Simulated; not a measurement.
**What biaxial strain −0.80 %, plane normal [001], relaxed out of plane does to GeSe**

The parent structure is GeSe in the GeS type structure (space group Pnma, No. 62; a = 10.5197 Å, b = 3.8238 Å, c = 4.1422 Å; layered, stacked along the Cartesian x axis). Axes: x, y, z lie along a, b, c of the conventional cell.

The change: biaxial strain −0.80 %, plane normal [001], relaxed out of plane (Cartesian); in-plane vectors clamped, the third vector and the atoms free.

The values are results of PBEsol-D3(BJ)/PAW, without spin-orbit coupling, earlier PAW set, not measurements. k-mesh 3×9×8 (Γ-centred); smearing 0.05 eV (Fermi–Dirac), for the changed cell.

```csv
quantity,base,changed,shift
volume per atom,20.83 Å³,20.68 Å³,-0.15 Å³
space group,Pnma (No. 62),Pnma (No. 62),–
shortest interatomic distance,2.559 Å,2.561 Å,+0.0015 Å
"pressure (mean of the normal stresses, compression positive)",0.0 kbar,4.0 kbar,+3.91 kbar
band gap,0.11 eV,0.16 eV,+0.05 eV
gap character,"indirect, Γ–Z (67 % along) → Γ–Z (17 % along)","indirect, Γ–Z (67 % along) → Γ–Z (17 % along)",–
width of the top valence band,1.97 eV,1.94 eV,-0.03 eV
electron mass (principal values),–,"0.051, 0.89, 1.6 mₑ (off the special points)",–
out-of-plane strain,–,+0.90 %,–
mean in-plane stress (compression positive),–,+0.6 GPa,–
```

Cost of the whole job for the changed cell (relaxation, final SCF and bands): very roughly 4 core-minutes.

Effective masses come from finite differences of ±0.01 Å⁻¹. Stability against distortions was not tested. A zero or small gap of GeSe can be the functional's error rather than a property of the material.
